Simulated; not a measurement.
A computed series for Mg: response to strain

Base system: Mg in the hcp (Mg type) structure (space group P6_3/mmc, No. 194; a = 3.175 Å, c = 5.163 Å; relaxed with 0.1 eV smearing). Axes: x lies along a and z along c of the hexagonal cell.

Strains are applied to the cell and any free atomic positions relax.

Computed with PBEsol, no spin-orbit coupling.

Candidates:
(a) uniaxial strain ε_zz = +2.00 %
(b) uniaxial strain ε_zz = +1.50 %
(c) uniaxial strain ε_zz = −0.50 %

Notes on the quantities. energy relative to the base: free energy F.

Question: Order them by energy relative to the base, lowest first.

Answer: (c) uniaxial strain ε_zz = −0.50 % (+0.1 meV/atom), (b) uniaxial strain ε_zz = +1.50 % (+1.1 meV/atom), (a) uniaxial strain ε_zz = +2.00 % (+1.9 meV/atom)

Whether these cells are dynamically stable was not tested.
